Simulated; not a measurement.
# Work function of Au(111) slab, unreconstructed by several functionals

All runs by the program (plane waves, PAW, no spin-orbit coupling): 7 layers on the in-plane lattice of PBE, ions relaxed at each level.

| level | work function (eV) | rough cost against PBE (one kind of shared host) |
|---|---|---|
| LDA | ___ | within a factor of 2 |
| PBE | ___ | 1 |
| PBEsol | 5.20 | within a factor of 2 |
| r2SCAN | 5.14 | about 2 times |

Question: Fill in the missing entries.

Answer: 
- LDA, work function (eV): 5.44
- PBE, work function (eV): 5.17

The program is a code for electronic structure.
